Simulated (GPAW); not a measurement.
**Several settings converged on a (001) slab of LiF (cut from a parent of space group no. 225; 8 atoms in the cell)**

```
CELL_PARAMETERS angstrom
      2.85819     0.00000     0.00000
     -2.85819     2.85819     0.00000
      0.00000     0.00000    20.06311
ATOMIC_POSITIONS crystal
  F  0.00000 0.50000 0.44963
  F  0.00000 0.00000 0.34890
  F  0.00000 0.50000 0.65110
  F  0.00000 0.00000 0.55037
  Li 0.00000 0.00000 0.44963
  Li 0.00000 0.50000 0.34890
  Li 0.00000 0.00000 0.65110
  Li 0.00000 0.50000 0.55037
```

Base method: PBE, GPAW PAW datasets PBE (gpaw-data 1.0.1) (plane waves; GPAW).

Base settings: mode = pw; ecut = 900 eV; xc = PBE; kpts = 5 5 1; mesh shift (steps) = 0 0 0; occupations.name = fermi-dirac; occupations.width = 0.05 eV; nbands = -16; symmetry.symmorphic = false; symmetry.tolerance = 0.0005.

The count of work is k-points × plane waves × bands × iterations; it is no time. 

**The vacuum**

In this ladder: nbands = -8; convergence.bands = -6.

The mesh stays at the base's, so the ladder's end is converged at best in this setting alone.

Only quantities that move along the ladder and can be compared are tabulated.

| vacuum between outermost atoms (Å) | free energy less the last step's (meV/atom) | largest difference of a force vector from the last step's (eV/Å) | gap on the mesh (eV) | count of work / last |
|---|---|---|---|---|
| 3.0 | -10.40 | 0.123 | 7.356 | 0.21 |
| 5.0 | -0.28 | 0.003 | 6.090 | 0.24 |
| 7.0 | 0.03 | 0.006 | 6.087 | 0.32 |
| 10.0 | -0.06 | 0.002 | 6.320 | 0.41 |
| 14.0 | -0.04 | 0.004 | 6.425 | 0.51 |
| 30.0 | 0.00 | 0.000 | 6.453 | 1.0 |

Smallest vacuum between outermost atoms (Å) that holds the free energy within 2 meV/atom of the last step, with all finer ones: 5.0, at 0.24 of the last step's count of work; the step before is off by 10 meV/atom.

Smallest vacuum between outermost atoms (Å) that holds the forces within 0.01 eV/Å of the last step, with all finer ones: 5.0, at 0.24 of the last step's count of work; the step before is off by 0.12 eV/Å.

Smallest vacuum between outermost atoms (Å) that holds the gap on the mesh within 0.05 eV: not settled: the last two steps still differ by 0.028 eV, over half the tolerance, so the ladder does not show it.

**The k-point mesh**

Moved along: nbands, convergence.bands.

Only quantities that move along the ladder and can be compared are tabulated.

| kpts | free energy less the last step's (meV/atom) | largest difference of a force vector from the last step's (eV/Å) | count of work / last |
|---|---|---|---|
| 3 3 1 | 3.66 | 0.012 | 0.053 |
| 5 5 1 | 0.01 | 0.008 | 0.10 |
| 6 6 1 | 0.02 | 0.004 | 0.13 |
| 9 9 1 | -0.01 | 0.006 | 0.29 |
| 12 12 1 | -0.02 | 0.001 | 0.43 |
| 16 16 1 | 0.01 | 0.009 | 0.92 |
| 19 19 1 | 0.00 | 0.000 | 1.0 |

Coarsest kpts that holds the forces within 0.005 eV/Å: not settled: the last two steps still differ by 0.009 eV/Å, over half the tolerance. From 5 5 1 on the force differences scatter without a trend while the free energy stays flat, so they look like leftover noise in the forces of each run and not a need for a denser mesh.

Coarsest kpts that holds the free energy within 1 meV/atom of the last step, with all finer ones: 5 5 1, at 0.10 of the last step's count of work; the step before is off by 3.7 meV/atom.

**The plane-wave cutoff**

Moved along: nbands, convergence.bands.

The mesh stays at the base's, so the ladder's end is converged at best in this setting alone.

Only quantities that move along the ladder and can be compared are tabulated.

| ecut | free energy less the last step's (meV/atom) | largest difference of a force vector from the last step's (eV/Å) | count of work / last |
|---|---|---|---|
| 450 eV | 231.27 | 0.083 | 0.10 |
| 540 eV | 77.44 | 0.028 | 0.12 |
| 630 eV | 66.89 | 0.002 | 0.19 |
| 765 eV | 52.49 | 0.003 | 0.24 |
| 900 eV | 28.81 | 0.002 | 0.31 |
| 1080 eV | 8.33 | 0.002 | 0.46 |
| 1800 eV | 0.00 | 0.000 | 1.0 |

Coarsest ecut that holds the free energy within 5 meV/atom: not settled: the last two steps still differ by 8.3 meV/atom, over half the tolerance, so the ladder does not show it.

Coarsest ecut that holds the forces within 0.01 eV/Å of the last step, with all finer ones: 630 eV, at 0.19 of the last step's count of work; the step before is off by 0.028 eV/Å.

On the base run: the starting cell has typed, rounded lattice constants, without a prior relaxation at this level. The slab is cut from that crystal, and its faces are unrelaxed. Its lattice was rescaled by up to half a per cent. Spin polarisation is off, which suits this closed-shell, non-polar face.
